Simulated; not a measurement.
Cost and result by functional for the adsorption energy of N on the 1x1 (111) surface of ScAl3 (cut with top plane 3 Al + Sc), one in a 1x1 cell, started at the site 'hollow Al-Al-Sc over Al at depth 4.9 Å', in the program (plane waves, PAW). Single points on the PBE structure, on one kind of machine; costs are rough ratios of the slab run's core time (references not counted) to the cheapest single point. r2SCAN's cost holds its higher cutoff (500 against 420 eV). Differences are taken against r2SCAN for comparison alone: no measured value is at hand, so the table doesn't rank accuracy.

Host crystal: ScAl3, a metal or without a clear band gap (PBE).

Model: 17-atom slab, 7.4 Å thick at the start under the adsorbate (thin: gaps and levels are the slab's own), 6x6x1 mesh, Fermi-Dirac 0.1 eV, dipole correction, 8 atoms held, the rest relaxed; symmetry of the start imposed; no spin, no spin-orbit, no U, no dispersion correction. At the end it is bonded to 2 Al + Sc. In PBE this state lies 0.05 eV over the lowest of the starts that converged ('hollow Al-Al-Sc over Al at depth 2.5 Å'). These notes are the PBE run's. Adsorption energies are against ½ N2(g). A negative adsorption energy means that the adsorbate is more stable on the surface than in its reference.

```
functional                     relative cost  adsorption energy (eV)  less r2SCAN (eV)
-----------------------------  -------------  ----------------------  ----------------
RPBE                                       1                   -0.76              0.47
r2SCAN                                     2                   -1.23              0.00
PBE (the relaxed run's value)              –                   -1.01              0.22
```

The values span 0.47 eV, while the single points' costs differ by a factor of roughly 2. Differences are of unrounded values.

The program is a first-principles code.
